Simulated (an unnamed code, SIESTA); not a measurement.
An unnamed-code input for a self-consistent single point of a (001) slab of PbTiO3 (cut from a parent of space group no. 99; 10 atoms in the cell) (DFT, PBE+U, plane waves, PAW files):

Unnamed-code input:
```yaml
crystal:
  lattice:
    - [3.958890, 0.000000, 0.000000]
    - [0.000000, 3.958890, 0.000000]
    - [0.000000, 0.000000, 20.689800]
  atoms:
    - { symbol: Ti, position: [0.500000, 0.500000, 0.446244] }
    - { symbol: Ti, position: [0.500000, 0.500000, 0.646826] }
    - { symbol: Pb, position: [0.000000, 0.000000, 0.338331] }
    - { symbol: Pb, position: [0.000000, 0.000000, 0.538913] }
    - { symbol: O, position: [0.500000, 0.500000, 0.360796] }
    - { symbol: O, position: [0.000000, 0.500000, 0.461087] }
    - { symbol: O, position: [0.500000, 0.000000, 0.461087] }
    - { symbol: O, position: [0.500000, 0.500000, 0.561378] }
    - { symbol: O, position: [0.000000, 0.500000, 0.661669] }
    - { symbol: O, position: [0.500000, 0.000000, 0.661669] }
kpoints:
  mp_grid: { grid: [5, 5, 1] }
hamiltonian:
  xc: pbe
  pseudopotentials: { paw: { folder: ./paw }, kind: paw }
  hubbard:
    sites:
      - { species: Ti, l: d, u_eff: 8.0 }
    projectors: ortho-atomic
scf:
  occupations: { method: gaussian, width: 0.05 eV }
output:
  forces: true
  eigenvalues: true
  stress: true
```

**Question.** Write the same calculation as an input for SIESTA.

**Answer.** One input that does it (others would too):

```
# files in the folder: Ti.psml Pb.psml O.psml (PseudoDojo PBE standard)
SystemName  PbTiO3
SystemLabel PbTiO3

NumberOfAtoms                10
NumberOfSpecies              3
%block ChemicalSpeciesLabel
  1 22 Ti
  2 82 Pb
  3 8 O
%endblock ChemicalSpeciesLabel
LatticeConstant              3.958890 Ang
%block LatticeVectors
     1.000000000    0.000000000    0.000000000
     0.000000000    1.000000000    0.000000000
     0.000000000    0.000000000    5.226161879
%endblock LatticeVectors
AtomicCoordinatesFormat      Bohr
%block AtomicCoordinatesAndAtomicSpecies
     3.740608929    3.740608929   17.447272711  1
     3.740608929    3.740608929   25.289638894  1
     0.000000000    0.000000000   13.228084240  2
     0.000000000    0.000000000   21.070450423  2
     3.740608929    3.740608929   14.106422059  3
     0.000000000    3.740608929   18.027605150  3
     3.740608929    0.000000000   18.027605150  3
     3.740608929    3.740608929   21.948788242  3
     0.000000000    3.740608929   25.869971333  3
     3.740608929    0.000000000   25.869971333  3
%endblock AtomicCoordinatesAndAtomicSpecies

XC.functional                GGA
XC.authors                   PBE
PAO.BasisSize                DZP
PAO.EnergyShift              0.01 Ry
MeshCutoff                   400 Ry
%block kgrid.MonkhorstPack
    5   0   0  0.0
    0   5   0  0.0
    0   0   1  0.0
%endblock kgrid.MonkhorstPack
OccupationFunction           MP
OccupationMPOrder            0
ElectronicTemperature        580.23 K
DFTU.ProjectorGenerationMethod 2
DFTU.CutoffNorm              0.9
DFTU.FirstIteration          true
%block DFTU.proj
  Ti 1
  n=3 2
  8.00 0.00
  0.00 0.00
%endblock DFTU.proj

MaxSCFIterations             150
SCF.Mixer.Method             Pulay
SCF.Mixer.Weight             0.2
SCF.Mixer.History            8
SCF.DM.Tolerance             1.0E-04
Diag.ParallelOverK           true
WriteForces                  true
```

Basis settings and potentials, where a program has them, do not carry over. Nor do the ortho-atomic Hubbard projectors: SIESTA builds its own localized ones, so the same U of 8 eV does not act quite alike in the two programs. This input uses DFT, GGA PBE+U, numerical atomic orbitals DZP, PseudoDojo PBE standard norm-conserving potentials (rewritten from UPF to PSML).

The starting cell has typed, rounded lattice constants, without a prior relaxation at this level. The slab is cut from that crystal, and its faces are unrelaxed. Its lattice was rescaled in the plane by a random factor within 2.5 % of one.
